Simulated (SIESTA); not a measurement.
SIESTA run on a (110) slab of Fe (cut from a parent of space group no. 229; 3 atoms in the cell): self-consistent single point.

Computed with GGA PBE, numerical atomic orbitals DZP, PseudoDojo PBE standard norm-conserving potentials (rewritten from UPF to PSML) run with SIESTA 5.4.2.

```
CELL_PARAMETERS angstrom
      2.47804     0.00000     0.00000
     -3.30405     2.33631     0.00000
      0.00000     0.00000    18.04659
ATOMIC_POSITIONS crystal
  Fe 0.00000 0.75000 0.38788
  Fe 0.00000 0.25000 0.50000
  Fe 0.00000 0.75000 0.61211
```
Moments meant for the start (each program seeds them in its own way; μB, in the order of the atoms Fe Fe Fe): 4.0 4.0 4.0.

Reference input (self-consistent single point, DFT, GGA PBE, numerical atomic orbitals DZP, PseudoDojo PBE standard norm-conserving potentials (rewritten from UPF to PSML)): XC.functional = GGA; XC.authors = PBE; potentials = PseudoDojo PBE standard; PAO.BasisSize = DZP; PAO.EnergyShift = 0.01 Ry; MeshCutoff = 300 Ry; kgrid.MonkhorstPack = 10 10 1; OccupationFunction = MP; OccupationMPOrder = 0; ElectronicTemperature = 0.1 eV; Spin = polarized; DM.InitSpin = [1 +4.00, 2 +4.00, 3 +4.00]. This run's input differs from it in these lines:

```diff
@@ -28,4 +28,4 @@
 %block kgrid.MonkhorstPack
-   10   0   0  0.0
-    0  10   0  0.0
+   42   0   0  0.0
+    0  42   0  0.0
     0   0   1  0.0
```

Log, with long lists cut:

```
        iscf     Eharris(eV)        E_KS(eV)     FreeEng(eV)     dDmax    Ef(eV) dHmax(eV)
   scf:    1   -10187.031982   -10216.940883   -10216.956922  0.796612 -2.131357 16.274107
     spin moment: {S} , |S| = {        0.0        0.0    8.97414 }     8.97414
   scf:    2   -10226.741881   -10222.417329   -10222.439016  0.224118 -3.074845  9.432639
     spin moment: {S} , |S| = {        0.0        0.0    8.93081 }     8.93081
   scf:    3   -10226.837546   -10225.469005   -10225.489321  0.151880 -3.873114  7.468317
     spin moment: {S} , |S| = {        0.0        0.0    8.73793 }     8.73793
   [... lines left out ...]
     spin moment: {S} , |S| = {        0.0        0.0    8.06952 }     8.06952
   scf:   19   -10226.688798   -10226.688797   -10226.704255  0.000049 -4.144414  0.001394
     spin moment: {S} , |S| = {        0.0        0.0    8.06955 }     8.06955
   scf:   20   -10226.688797   -10226.688797   -10226.704255  0.000021 -4.144437  0.001252
     spin moment: {S} , |S| = {        0.0        0.0    8.06958 }     8.06958
   scf:   21   -10226.688797   -10226.688797   -10226.704255  0.000021 -4.144417  0.000951
     spin moment: {S} , |S| = {        0.0        0.0    8.06957 }     8.06957
SCF Convergence by DM+H criterion
max |DM_out - DM_in|         :     0.0000211919
max |H_out - H_in|      (eV) :     0.0009510330
SCF cycle converged after 21 iterations

Using DM_out to compute the final energy and forces

siesta: E_KS(eV) =           -10226.6888

siesta: E_KS - E_eggbox =    -10226.6888

siesta: Atomic forces (eV/Ang):
     1   -0.000000   -0.000000    0.296766
     2   -0.000000    0.000000   -0.000002
     3   -0.000000   -0.000000   -0.296764
   Tot   -0.000000   -0.000000    0.000000
   Max    0.296766
   Res    0.139896    sqrt( Sum f_i^2 / 3N )
   Max    0.296766    constrained

Stress tensor Voigt[x,y,z,yz,xz,xy] (kbar):       45.18       45.84       18.32        0.00       -0.00        1.07
(Free)E + p*V (eV/cell)   -10229.0810
Target enthalpy (eV/cell)   -10226.7043

   [... lines left out ...]
siesta: FreeEng =    -10226.704255
siesta: Cell volume =        104.480234 Ang**3
siesta:         -36.44708192        -30.30865954  kBar
   [... lines left out ...]

mulliken: Qtot =       19.965

Mulliken Atomic Populations:
Atom #   charge [q] valence [e]      Sz [e]  Species
     1     0.112945   15.887055    2.791670  Fe
     2    -0.225889   16.225889    2.486227  Fe
     3     0.112944   15.887056    2.791669  Fe
 Total     0.000000                8.069566

siesta: Electric dipole (a.u.)  =   -0.000000   -0.000000   -0.000001
siesta: Electric dipole (Debye) =   -0.000000   -0.000000   -0.000002
```

The run converged in 21 iterations. Against the reference run the free energy goes down by 5.2 meV/atom, the largest force goes from 0.311 to 0.297 eV/Å and the size of the net moment hardly changes (2.68 to 2.69 μB/atom).

The starting cell has typed, rounded lattice constants, without a prior relaxation at this level. The slab is cut from that crystal, and its faces are unrelaxed. Its lattice was rescaled by up to half a per cent. The magnetic order is the one reached from the typed start; others were not searched systematically. Values carry the incompleteness of an atom-centred basis.

Cost on one core of a shared machine: roughly 4 min.
